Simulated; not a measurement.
GaN (P6_3mc), PBEsol, rigid bands: Condition of this run: hydrostatic pressure -2 GPa (the target of the relaxation). band gap 1.80 eV, N_c = 1.66e18 cm⁻³ and N_v = 9.55e19 cm⁻³ at 300 K, conductivity masses along x (a = (3.19, 0.00, 0.00) Å; b = (-1.60, 2.77, 0.00) Å; c = (0.00, 0.00, 5.20) Å) of 0.180 mₑ (electrons) and 1.43 mₑ (holes). Take k_BT = 0.02585 eV.

**Question.** What built-in voltage has an abrupt junction with N_A = 1e16 and N_D = 1e17 cm⁻³, all dopants ionised?

**Answer.** V_bi = E_g/e − (k_BT/e) ln(N_c N_v/(N_A N_D)) = 1.80 − 0.02585 × 11.97 = 1.49 V. It follows the computed gap one for one.

**Question.** Find the intrinsic carrier density and the intrinsic Fermi level.

**Answer.** n_i = √(N_c N_v) exp(−E_g/2k_BT) = 1.26e19 × exp(−34.81) = 9.6e3 cm⁻³. The level lies (k_BT/2) ln(N_v/N_c) = 52 meV from mid-gap (positive towards the conduction band). Each 0.1 eV added to the gap lowers n_i by a factor of 6.9.

**Question.** A film of it is 3 nm thick, with its normal along the direction named. Estimate the confinement energies in an infinite well.

**Answer.** ħ²π²/(2m t²) = 0.376 eV·nm²/(m/mₑ × t²) gives 232 meV for electrons and 29.2 meV for holes, so the gap would widen to about 2.06 eV. Finite barriers and nonparabolic bands lower this, and with several valleys or bands the heaviest mass along the normal sets the lowest level, not this average.

Rigid, parabolic bands with the computed gap; masses take one relaxation time for all states. Spin-orbit coupling is left out; where it splits the top of the valence band, N_v and the p-type Seebeck coefficient come out somewhat high without it.
